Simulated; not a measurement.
Take Cs in the bcc (W type) structure (space group Im-3m, No. 229; a = 6.161 Å; relaxed with 0.1 eV smearing) as the base. Axes: x, y, z lie along the cube axes.

Method: PBE (PAW, spin-orbit coupling left out).

Modification: a pure shear with ε_xy = ε_yx = 0.0086; the atoms relax in the strained cell.

What does the calculation give for the stress and energy relative to the base after the change?

The stress (xx, yy, zz, yz, xz, xy; compression positive) is (0.0, 0.0, 0.0, 0.0, 0.0, 0.0) GPa; the energy stays essentially unchanged.

Whether these cells are dynamically stable was not tested. The final runs are not spin-polarised.
